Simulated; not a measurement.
Step 1 of the relaxation of Os on the Mo site in bcc Mo, charge 0: positions (Å) and forces (eV/Å). Level of theory: PBE, PAW (plane waves to 420 eV). 4×4×4 shifted k-points, no spin polarisation. The relaxation began from host sites. No random moves were made, so the site's symmetry is held.

```
54
Lattice="9.4825 0.0000 0.0000 0.0000 9.4825 0.0000 0.0000 0.0000 9.4825" Properties=species:S:1:pos:R:3:forces:R:3 pbc="T T T"
Os     0.0000     0.0000     0.0000    0.0000    0.0000    0.0000
Mo     1.5804     1.5804     1.5804    0.0775    0.0775    0.0775
Mo     0.0000     0.0000     3.1608    0.0000    0.0000   -0.1731
Mo     1.5804     1.5804     4.7412    0.0106    0.0106    0.0000
Mo     0.0000     0.0000     6.3216    0.0000    0.0000    0.1731
Mo     1.5804     1.5804     7.9020    0.0775    0.0775   -0.0775
Mo     0.0000     3.1608     0.0000    0.0000   -0.1731    0.0000
Mo     1.5804     4.7412     1.5804    0.0106    0.0000    0.0106
Mo     0.0000     3.1608     3.1608    0.0000   -0.0483   -0.0483
Mo     1.5804     4.7412     4.7412    0.0077    0.0000    0.0000
Mo     0.0000     3.1608     6.3216    0.0000   -0.0483    0.0483
Mo     1.5804     4.7412     7.9020    0.0106    0.0000   -0.0106
Mo     0.0000     6.3216     0.0000    0.0000    0.1731    0.0000
Mo     1.5804     7.9020     1.5804    0.0775   -0.0775    0.0775
Mo     0.0000     6.3216     3.1608    0.0000    0.0483   -0.0483
Mo     1.5804     7.9020     4.7412    0.0106   -0.0106    0.0000
Mo     0.0000     6.3216     6.3216    0.0000    0.0483    0.0483
Mo     1.5804     7.9020     7.9020    0.0775   -0.0775   -0.0775
Mo     3.1608     0.0000     0.0000   -0.1731    0.0000    0.0000
Mo     4.7412     1.5804     1.5804    0.0000    0.0106    0.0106
Mo     3.1608     0.0000     3.1608   -0.0483    0.0000   -0.0483
Mo     4.7412     1.5804     4.7412    0.0000    0.0077    0.0000
Mo     3.1608     0.0000     6.3216   -0.0483    0.0000    0.0483
Mo     4.7412     1.5804     7.9020    0.0000    0.0106   -0.0106
Mo     3.1608     3.1608     0.0000   -0.0483   -0.0483    0.0000
Mo     4.7412     4.7412     1.5804    0.0000    0.0000    0.0077
Mo     3.1608     3.1608     3.1608    0.0293    0.0293    0.0293
Mo     4.7412     4.7412     4.7412    0.0000    0.0000    0.0000
Mo     3.1608     3.1608     6.3216    0.0293    0.0293   -0.0293
Mo     4.7412     4.7412     7.9020    0.0000    0.0000   -0.0077
Mo     3.1608     6.3216     0.0000   -0.0483    0.0483    0.0000
Mo     4.7412     7.9020     1.5804    0.0000   -0.0106    0.0106
Mo     3.1608     6.3216     3.1608    0.0293   -0.0293    0.0293
Mo     4.7412     7.9020     4.7412    0.0000   -0.0077    0.0000
Mo     3.1608     6.3216     6.3216    0.0293   -0.0293   -0.0293
Mo     4.7412     7.9020     7.9020    0.0000   -0.0106   -0.0106
Mo     6.3216     0.0000     0.0000    0.1731    0.0000    0.0000
Mo     7.9020     1.5804     1.5804   -0.0775    0.0775    0.0775
Mo     6.3216     0.0000     3.1608    0.0483    0.0000   -0.0483
Mo     7.9020     1.5804     4.7412   -0.0106    0.0106    0.0000
Mo     6.3216     0.0000     6.3216    0.0483    0.0000    0.0483
Mo     7.9020     1.5804     7.9020   -0.0775    0.0775   -0.0775
Mo     6.3216     3.1608     0.0000    0.0483   -0.0483    0.0000
Mo     7.9020     4.7412     1.5804   -0.0106    0.0000    0.0106
Mo     6.3216     3.1608     3.1608   -0.0293    0.0293    0.0293
Mo     7.9020     4.7412     4.7412   -0.0077    0.0000    0.0000
Mo     6.3216     3.1608     6.3216   -0.0293    0.0293   -0.0293
Mo     7.9020     4.7412     7.9020   -0.0106    0.0000   -0.0106
Mo     6.3216     6.3216     0.0000    0.0483    0.0483    0.0000
Mo     7.9020     7.9020     1.5804   -0.0775   -0.0775    0.0775
Mo     6.3216     6.3216     3.1608   -0.0293   -0.0293    0.0293
Mo     7.9020     7.9020     4.7412   -0.0106   -0.0106    0.0000
Mo     6.3216     6.3216     6.3216   -0.0293   -0.0293   -0.0293
Mo     7.9020     7.9020     7.9020   -0.0775   -0.0775   -0.0775
```

The cell's energy here lies 0.013 eV above the relaxed end, reached after 3 steps.
